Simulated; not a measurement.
Consider CdS in the wurtzite structure (space group P6_3mc, No. 186; a = 4.196 Å, c = 6.830 Å). Axes: x lies along a and z along c of the hexagonal cell.

(Cell as relaxed with PBE.)

Levels (PAW): PBE (420 eV, spin-orbit coupling left out); r2SCAN (500 eV, no SOC).

Each level relaxes its own structure.

| base | PBE | r2SCAN |
|---|---|---|
| volume per atom | 26.04 Å³ | 25.40 Å³ |
| lattice parameter a | 4.196 Å | 4.164 Å |
| band gap | 1.11 eV | 1.63 eV |

It is then changed as follows: a free-standing slab of 2 layers (8 atoms, 4 a layer) is cut normal to the y axis, with 15 Å of vacuum and the in-plane cell held at bulk.

```csv
quantity,PBE,r2SCAN
shift of the gap caused by the change,+0.50 eV,+0.39 eV
gap character,direct at Γ,direct at Γ
excess energy per area of both faces (slab less bulk energy over the cell's area: twice a surface energy),0.62 J/m²,0.82 J/m²
```

PBE's shift of the gap caused by the change lies 0.11 eV above r2SCAN's; PBE's excess energy per area of both faces lies 0.20 J/m² below r2SCAN's; the two agree on the gap character. Neither level is exact; r2SCAN is the comparison here, not a measurement.

The excess energy carries the mismatch between the slab's and the bulk's meshes. No phonon test of stability was made. Labels are those of the standard path for the cell's own space group.
